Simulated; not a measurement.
AlP under load (space group I-4m2), r2SCAN with spin-orbit coupling, rigid bands. Condition of this run: uniaxial stress zz = -2 GPa (compression positive) (the target of the relaxation). Band gap 1.83 eV, N_c = 1.21e19 cm⁻³ and N_v = 2.95e19 cm⁻³ at 300 K, conductivity masses along y (a = (0.00, 2.72, 2.80) Å; b = (2.72, 0.00, 2.80) Å; c = (2.72, 2.72, 0.00) Å) of 0.397 mₑ (electrons) and 0.536 mₑ (holes). Take k_BT = 0.02585 eV.

**Question.** What built-in voltage has an abrupt junction with N_A = 1e17 and N_D = 1e17 cm⁻³, all dopants ionised?

**Answer.** V_bi = E_g/e − (k_BT/e) ln(N_c N_v/(N_A N_D)) = 1.83 − 0.02585 × 10.48 = 1.56 V, for the computed gap.

**Question.** Find the intrinsic carrier density and the intrinsic Fermi level.

**Answer.** n_i = √(N_c N_v) exp(−E_g/2k_BT) = 1.89e19 × exp(−35.39) = 8.0e3 cm⁻³. The level lies (k_BT/2) ln(N_v/N_c) = 12 meV from mid-gap (positive towards the conduction band). Each 0.1 eV added to the gap lowers n_i by a factor of 6.9.

**Question.** What thermal injection velocity √(2k_BT/πm) limits a ballistic channel along the direction named?

**Answer.** 8.54e6 cm/s for electrons and 7.35e6 cm/s for holes, a ratio of √(m_h/m_e) = 1.16, for dilute carriers.

Rigid bands with the computed gap; masses take one relaxation time for all states.
